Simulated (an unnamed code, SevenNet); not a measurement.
For Mo3Ge (Pm-3n, No. 223; start mp-494), the machine-learned potential SevenNet-l3i5 (trained on PBE and PBE+U data) gives:

```
Item                         Result
-------------------  --------------
lattice parameter a         4.968 Å
formation enthalpy   -0.195 eV/atom
```

Task: What does LDA (unnamed code, PAW) give for the same quantities?

Result: 
- lattice constant a: 4.878 Å (falls by 1.8 %)
- formation enthalpy: -0.204 eV/atom (moves by -0.009 eV/atom)

Changes are worked out from the printed values.

Unless a cell is named, each level is at its own relaxed cell (SevenNet-l3i5 15.33, LDA 14.51 Å³/atom).

Caveats: the relaxation could not lower the start's symmetry, so the cell can be a saddle point above a distorted one (SevenNet-l3i5, LDA). The unnamed code's density-functional and Hartree–Fock values are scalar-relativistic unless marked +SOC, with PAW data made under PBE.

A start named mp-… is a Materials Project structure, which can be a computed phase never made.
